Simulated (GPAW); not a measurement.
Input and output of a self-consistent single point for Te₄MoW₃Se₂S₂ (P3m1, 12 atoms in the cell) (GPAW).

Computed with PBEsol-D3(0), GPAW PAW datasets PBEsol (made by gpaw-setup) (plane waves; GPAW).

```yaml
crystal:
  lattice:
    - [3.39560, 0.00000, 0.00000]
    - [-1.69780, 2.94068, 0.00000]
    - [0.00000, 0.00000, 38.88357]
  atoms:
    - { symbol: Te, position: [0.00000, 0.00000, 0.70613] }
    - { symbol: Te, position: [0.33333, 0.66667, 0.42131] }
    - { symbol: Te, position: [0.33333, 0.66667, 0.51772] }
    - { symbol: Te, position: [0.00000, 0.00000, 0.60919] }
    - { symbol: Mo, position: [0.00000, 0.00000, 0.46952] }
    - { symbol: W, position: [0.00000, 0.00000, 0.09392] }
    - { symbol: W, position: [0.33333, 0.66667, 0.28181] }
    - { symbol: W, position: [0.33333, 0.66667, 0.65769] }
    - { symbol: Se, position: [0.33333, 0.66667, 0.05129] }
    - { symbol: Se, position: [0.33333, 0.66667, 0.13655] }
    - { symbol: S, position: [0.00000, 0.00000, 0.32059] }
    - { symbol: S, position: [0.00000, 0.00000, 0.24303] }
```

Reference input (self-consistent single point, DFT LDA (Perdew-Wang 92), plane waves, GPAW PAW datasets LDA (gpaw-data 1.0.1)): mode = pw; ecut = 600 eV; xc = LDA; kpts = 7 7 1; mesh shift (steps) = 0 0 0; occupations.name = methfessel-paxton; occupations.width = 0.2 eV; occupations.order = 0; nbands = -16; convergence.density = 1e-05 e/electron; convergence.energy = 1e-05 eV/electron; symmetry.symmorphic = false. This run's input differs from it in these lines:

```diff
@@ -1,3 +1,5 @@
 from ase import Atoms
+from ase.calculators.mixing import SumCalculator
 from ase.units import GPa
+from dftd3.ase import DFTD3
 from gpaw import GPAW, PW
@@ -23,7 +25,7 @@
 calc = GPAW(mode=PW(600),
-            xc='LDA',
+            xc='PBEsol',
             kpts=(7, 7, 1),
             occupations={'name': 'methfessel-paxton', 'width': 0.2, 'order': 0},
-            nbands=-16,
-            convergence={'density': 1e-05, 'energy': 1e-05},
+            nbands=-4,
+            convergence={'density': 1e-05, 'energy': 1e-05, 'bands': -2},
             symmetry={'symmorphic': False, 'tolerance': 0.0005},
@@ -32,3 +34,5 @@
 
-atoms.calc = calc
+disp = DFTD3(damping='d3zero', params_tweaks={'method': 'pbesol', 'atm': False})
+
+atoms.calc = SumCalculator([calc, disp])
```

Its files differ too (potentials: GPAW PAW datasets PBEsol (made by gpaw-setup)).

Output, abridged:

```
     iter     time        total  log10-change:
                         energy   eigst   dens
iter:   1 --:--:--   -86.582034   +0.22
iter:   2 --:--:--   -86.286028   -0.75  -1.20
iter:   3 --:--:--   -85.505888   -0.74  -1.22
iter:   4 --:--:--   -87.245200   -0.83  -1.34
iter:   5 --:--:--   -85.142405   -0.86  -1.26
   [... 10 lines left out ...]
iter:  16 --:--:--   -84.944399   -2.55  -2.85
iter:  17 --:--:--   -84.946086   -2.44  -2.93
iter:  18 --:--:--   -84.944098   -2.41  -2.85
iter:  19 --:--:--   -84.943206   -2.50  -3.09
iter:  20 --:--:--   -84.943132c  -2.40  -3.28
iter:  21 --:--:--   -84.943571c  -2.58  -3.43
   [... lines left out ...]
iter: 100 --:--:--   -84.943259c  -5.82  -11.52c

Did not converge!

Here are some tips:

1) Make sure the geometry and spin-state is physically sound.
2) Use less aggressive density mixing.
3) Solve the eigenvalue problem more accurately at each scf-step.
4) Use a smoother distribution function for the occupation numbers.
5) Try adding more empty states.
6) Use enough k-points.
7) Don't let your structure optimization algorithm take too large steps.
8) Solve the Poisson equation more accurately.
9) Better initial guess for the wave functions.

See details here:

    https://gpaw.readthedocs.io/documentation/convergence.html
Traceback (most recent call last):
   [... frames left out ...]
gpaw.KohnShamConvergenceError: Did not converge!  See text output for help.
```

The run ended unconverged after 100 iterations. 

The starting cell comes from a database of computed structures (which also holds hypothetical and non-ambient phases and stackings), without a prior relaxation at this level.

Cost on one core of a shared machine: roughly 10 min.
